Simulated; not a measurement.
The parent structure is MoSe$_{2}$ in the 2H-MoS2 type structure (space group P6_3/mmc, No. 194; layered, stacked along the Cartesian z axis).

```cif
data_Mo2Se4
_chemical_formula_sum 'Mo2 Se4'
_space_group_name_H-M_alt 'P 1'
_space_group_IT_number 1
_cell_length_a 3.22765
_cell_length_b 3.22765
_cell_length_c 12.34574
_cell_angle_alpha 90.000
_cell_angle_beta 90.000
_cell_angle_gamma 120.000
loop_
_space_group_symop_operation_xyz
  'x, y, z'
loop_
_atom_site_label
_atom_site_type_symbol
_atom_site_fract_x
_atom_site_fract_y
_atom_site_fract_z
_atom_site_occupancy
Mo1 Mo 0.33333 0.66667 0.25000 1
Mo2 Mo 0.66667 0.33333 0.75000 1
Se1 Se 0.33333 0.66667 0.61469 1
Se2 Se 0.66667 0.33333 0.11469 1
Se3 Se 0.66667 0.33333 0.38531 1
Se4 Se 0.33333 0.66667 0.88531 1
```

Levels (PAW, earlier PAW set): PBEsol-D3(BJ) (420 eV, no SOC); PBEsol+SOC (420 eV, noncollinear with spin-orbit coupling).

The geometry is relaxed with PBEsol-D3(BJ).

| Quantity | Result |
|---|---|
| PBEsol-D3(BJ) lowest conduction level above the VBM at special points | K 1.17 eV; H 1.20 eV; M 1.59 eV; L 1.62 eV |
| PBEsol-D3(BJ) smallest direct gap | 1.54 eV |
| PBEsol-D3(BJ) valence-band top at Γ | 0.00, -0.52, -1.48 eV |
| PBEsol-D3(BJ) hole mass | 2.1 mₑ along c, 0.63 mₑ across (at Γ) |

Question: What does PBEsol+SOC give at this geometry for the lowest conduction level above the VBM at special points, smallest direct gap, valence-band top at Γ and hole mass?

Answer: The lowest conduction level above the VBM at special points becomes K 1.11 eV; H 1.17 eV; M 1.57 eV; L 1.60 eV (PBEsol-D3(BJ): K 1.17 eV; H 1.20 eV; M 1.59 eV; L 1.62 eV); the smallest direct gap shrinks by 0.072 eV (1.54 eV → 1.46 eV); the valence-band top at Γ (three highest Kramers pairs, from the VBM) goes from 0.00, -0.52, -1.48 eV to 0.00, -0.54, -1.44 eV; the hole mass goes from 2.1 mₑ along c, 0.63 mₑ across (at Γ) to 2.0 mₑ along c, 0.62 mₑ across (at Γ).

Single points use the geometry relaxed with PBEsol-D3(BJ). The spin-orbit shifts are approximate. Effective masses come from finite differences of ±0.01 Å⁻¹. No phonon test of stability was made.
